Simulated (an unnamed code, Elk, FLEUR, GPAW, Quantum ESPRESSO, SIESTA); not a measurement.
**NiO (P1, 4 atoms in the cell) computed with different codes at matched settings**

Self-consistent single point.

```
NiO
1.0
    4.18000     2.09000     2.09000
    2.09000     4.18000     2.09000
    2.09000     2.09000     4.18000
Ni O
2 2
Direct
  0.00175   0.98130   0.00996
  0.51217   0.50924   0.47673
  0.23275   0.25026   0.26803
  0.75333   0.75919   0.74528
```
Moments meant for the start (each program seeds them in its own way; μB, in the order of the atoms Ni Ni O O): 2.0 -2.0 0.0 0.0.

All programs got the same cell, k-point mesh and kind of occupations, and the same starting moments (in the unnamed code's words: kpoints.mp_grid.grid = 5 5 5; magnetization.spin_polarized = true; scf.occupations.method = fermi_dirac; scf.occupations.width = 0.05 eV); potentials, basis and cutoffs are each program's usual ones.

```
code                                                                                                                                model  largest force (eV/Å)  gap on the mesh (eV)  k-points           cutoff
----------------  -----------------------------------------------------------------------------------------------------------------------  --------------------  --------------------  --------  ---------------
SIESTA            GGA PBE, numerical atomic orbitals DZP, PseudoDojo PBE standard norm-conserving potentials (rewritten from UPF to PSML)                 0.530                 0.875        63      grid 400 Ry
Elk                                        PBE, all-electron FP-LAPW, Elk's shipped species files, APW+lo basis with extra local orbitals                     –                 0.820       125       rgkmax 7.5
FLEUR                                                                        PBE, all-electron FLAPW (FLEUR), scalar-relativistic valence                 0.469                 0.853        63  Kmax 4.6 1/bohr
unnamed                                                                                                                    PBE, PAW files                 0.483                     –        63          default
Quantum ESPRESSO                                                                                PBE, PSlibrary PAW (PBE) pseudopotentials                 0.496                 0.867        63            55 Ry
GPAW                                                                                         PBE, GPAW PAW datasets PBE (gpaw-data 1.0.1)                 0.543                 0.867        63           950 eV
```

Size of the force on each atom (eV/Å): Sizes of forces hide their directions.

| code | Ni1 | Ni2 | O3 | O4 |
|---|---|---|---|---|
| SIESTA | 0.530 | 0.525 | 0.409 | 0.394 |
| FLEUR | 0.469 | 0.451 | 0.308 | 0.331 |
| unnamed code | 0.483 | 0.474 | 0.356 | 0.373 |
| Quantum ESPRESSO | 0.496 | 0.487 | 0.368 | 0.384 |
| GPAW | 0.543 | 0.533 | 0.408 | 0.421 |

A dash marks a value that a program does not give, or that is left out as unsure.

No gap is tabulated for the unnamed code: it is not read from that output, or partly filled or unconverged empty levels leave it unsure.

Gaps are read on the mesh.

The spread over the programs that give each value: largest force within 0.074 eV/Å; gap on the mesh within 0.055 eV.

The starting cell has typed, rounded lattice constants, without a prior relaxation at this level. Its atoms were displaced at random from the sites of space group no. 225. On the unnamed code's run: The magnetic order is the one reached from the typed start; others were not searched systematically.

Question: Why do the programs differ, and what cannot be compared?

Answer: Differences of this kind can come from the potentials, where these differ, and from what each basis and cutoff leave unconverged. The valence holds different numbers of electrons (SIESTA 48, FLEUR 44, the unnamed code 48, Quantum ESPRESSO 32, GPAW 44). The zero of total energies and Fermi levels follows the potentials and each program's conventions, so they are not compared here. SIESTA uses small atom-centred bases, whose incompleteness enters pressures, forces and empty levels differently from a plane-wave cutoff. Elk and FLEUR treat all electrons, but the usual bases taken here (sphere radii, linearisation, local orbitals, empty states) were not tested for convergence, so the values are no reference for the others. Site moments depend on each program's spheres or projections; the total moment of the cell does not. The programs reduce the same mesh by symmetry to different extents, which changes the work and not the result.

The shared mesh is coarse (it stands for a supercell whose shortest vector is 15 Å), so the values are not converged in it.

Left out of this page: ABINIT (with a known weakness of the program).

Keys are those of the unnamed code.
